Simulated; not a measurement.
Total energies of slabs of the (0001) face of hcp Os (6.569 Å² a face), relaxed in the 1x1 cell at growing thickness on one mesh; they count from the potentials' own zero. For a series of one composition E(N) = N·e + 2γA once the faces are apart.

All values below come from PBE (plane waves to 420 eV, PAW).

```json
[
 {"slab": "4 atoms", "atoms N": "4", "E (eV)": "-45535.714"},
 {"slab": "6 atoms", "atoms N": "6", "E (eV)": "?"},
 {"slab": "8 atoms", "atoms N": "8", "E (eV)": "-91073.936"},
 {"slab": "10 atoms", "atoms N": "10", "E (eV)": "-113843.046"},
 {"slab": "14 atoms", "atoms N": "14", "E (eV)": "-159381.243"}
]
```

Task: Fit a straight line y = a·x + b by least squares to the 4 complete rows (x: atoms N; y: E (eV)).

Result: the means are x̄ = 9.0000000 and ȳ = -102458.48475; Σ(x − x̄)² = 52.000 and Σ(x − x̄)(y − ȳ) = -591996.755, so a = -11384.55298 and b = ȳ − a·x̄ = 2.4921. The largest residual is 0.0083. The slope is the bulk energy an atom on this mesh, and γ = b/2A = 3.04 J/m² (1 eV/Å² = 16.02 J/m²); the thickest slab against a separate bulk run gives 2.99 J/m².

Task: What does the line predict for the withheld row, 6 atoms, and what did the calculation give?

Result: the line gives -68304.826; the calculation gave -68304.867, a miss of -0.041, larger than any residual of the fitted rows.
